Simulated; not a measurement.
The reference is PbTiO₃ (space group P4mm, No. 99; a = 3.860 Å, c = 4.260 Å).

Level of theory: PBEsol/PAW, scalar-relativistic without spin-orbit coupling.

One change was made to it. Results:

| quantity | base | after |
|---|---|---|
| lattice parameter a | 3.860 Å | 3.567 Å |
| band gap | 1.70 eV | 0.78 eV |

Task: Which of these changes matches the shifts?
A. Pb → C
B. O → Te
C. Pb → Sb

Result: A, Pb → C. For comparison, the band gap in the other runs: Pb → Sb gives zero; O → Te gives zero.

Spin-orbit coupling, missing from the scalar runs, can matter with Pb and Te. Stability against distortions was not tested. As relaxed here, TiCO3, TiSbO3 and TiPbTe3 are hypothetical phases, not in the database extracts checked. No Hubbard U is applied, and correlation can decide whether such a compound is a metal. All final runs are without spin polarisation. An odd electron count without spin: TiSbO3. TiPbTe3 has a high density of states at the Fermi level and may be magnetic at this level.
